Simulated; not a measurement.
Input for PtTe2 alone, frozen as in the stack (PtTe2 octahedral (1T)):

Input:
```yaml
crystal:
  lattice:
    - [3.973479149, 0.0, 0.0]
    - [-1.986739575, 3.441133885, 0.0]
    - [0.0, 0.0, 26.66]
  atoms:
    - { symbol: Te, position: [0.666666667, 0.333333333, 0.549887676] }
    - { symbol: Pt, position: [0.333333333, 0.666666667, 0.602627541] }
    - { symbol: Te, position: [0.0, 0.0, 0.655858123] }
  symmetry: { detect: true }
basis:
  ecutwfc: 500
  ecutrho_ratio: 4
  xc_grid: 4
kpoints:
  mp_grid: { grid: [12, 12, 1] }
hamiltonian:
  xc: r2scan
  dispersion: none
  pseudopotentials: { kind: paw }
scf:
  n_extra_bands: 15
  occupations: { method: fermi_dirac, width: 0.05 }
  convergence: { dr2_threshold: 0.000000001 }
output:
  eigenvalues: true
efield:
  axis: 3
  dipole_correction: true
```

Level of theory: r2SCAN (plane waves to 500 eV, PAW). Spin–orbit coupling is left out. Its k-point mesh 12×12×1, Fermi–Dirac width 0.05 eV. A dipole correction is on.

Task: Write the closing report of this run, without the band table and long remarks, to eight decimals at most.

Result: 
```
SCF converged after 14 iterations
an eigenvalue changed by more than its tolerance at an iteration that met the thresholds in force, so the SCF went on 2 times, its first undamped step at …
Free energy (F): -26527.626081 eV
Harris-Foulkes:  -26527.626081 eV  (|F-HF|=1.06e-10)
Internal energy: -26527.626056 eV  (E = F + TS)
E sigma→0 (E₀):  -26527.626069 eV
Entropy (-TS):   -0.000025 eV (-0.008 meV/atom)
Fermi energy:    -0.875265 eV
Dipole field:    D = 0.000153 V/Å  (p = 0.000308 e·Å, saw-weighted, corrected)
Work function:   Φ+ = 4.5050 eV   Φ− = 4.5091 eV
Levels:          The Fermi level and band energies are counted from a zero that moves with the ramp; work functions are not
--- Per-component energies (eV) ---
  E_band       = -1457.658002
  E_kinetic    = 998.312031
  E_local      = -56243.122736  (includes V_loc(G=0)·N_el)
  E_nonlocal   = -420.071390
  E_hartree    = 27907.322401
  E_xc         = -480.433219
  E_vxc        = -561.554338  (∫ρ·V_xc dr)
  E_paw        = -18853.288665  (= ΣΔE_a)
  E_vpaw       = -1081.649675  (= ΣTr[D̂ρ^β])
  E_aug_tail   = 0.000083  (compensation charges beyond the density's cutoff)
  E_vtau       = 35.783399  (kinetic-family band-sum trace: ∫τ·v_τ [+ j·A + Jᵃ·Aᵃ] dr)
  E_efield     = 0.000000  (sawtooth field / dipole correction)
  E_vefield    = 0.000018  (∫n·V_field dr)
  E_ewald      = 20563.317222
  E_core_change = 0.338216  (= ΣΔE_core)
  E_smearing   = -0.000025  (= −TS)
  E_closure    = 0.000000  (closes the sum)
  Σ components = -26527.626081   (vs F -26527.626081, Δ=0.00e0)
```

Cost: roughly 60 core-seconds.
